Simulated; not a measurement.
The parent structure is CdI₂ in the CdI2 type structure (space group P-3m1, No. 164; a = 4.153 Å, c = 6.551 Å; layered, stacked along the Cartesian z axis). Axes: x lies along a and z along c of the hexagonal cell.

Method: PBEsol-D3(BJ), no SOC.

Now apply this change: an isotropic linear strain of −0.50 %, atoms relaxed at fixed cell.

### Question
Predict the stress tensor and what it implies for the stiffness.

### Answer
Stress of the strained cell less that of the base (GPa, compression positive):
```
   0.43    0.00    0.00
   0.00    0.43    0.00
   0.00    0.00    0.33
```

Then B = −ΔP/(ΔV/V₀) with ΔV/V₀ = -0.0149 gives secant stiffness values (nonlinear terms included at this strain): B (at held cell shape, above the free-shape value) ≈ 26 GPa.

Stability against distortions was not tested.
